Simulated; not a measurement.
Formation energy of the bound charge states of Ti on the B site in zinc-blende BP (start: the B site; 64-site cell, 2×2×2 shifted sampling) against the Fermi level, B-rich (Δμ(B) = -0.24 eV, Δμ(Ti) = -2.71 eV, bounded by B12P2 (R-3m), B6P (R-3m), TiB2 (P6/mmm); only phases computed here count, gases as isolated molecules at 0 K). The numbers are results of PBE, PAW (plane waves to 420 eV), not measurements.

Set-up: 64-site cell; 2×2×2 shifted k-points; host gap 1.25 eV; charged states image-corrected; no Hubbard U; finite-size errors of tenths of an eV; flagged in the runs: a doubtful potential alignment.

Left out: charge +2 (carrier in host band states); charge −1 (level within 0.1 eV of a band edge or past it).

```csv
E_F − E_VBM (eV),q = +1,q = 0
0.00,5.99,6.50
0.16,6.15,6.50
0.31,6.31,6.50
0.47,6.46,6.50
0.62,6.62,6.50
0.78,6.77,6.50
0.94,6.93,6.50
1.09,7.09,6.50
1.25,7.24,6.50
```

Crossings of the lowest lines: (+1/0) at 0.51 eV.
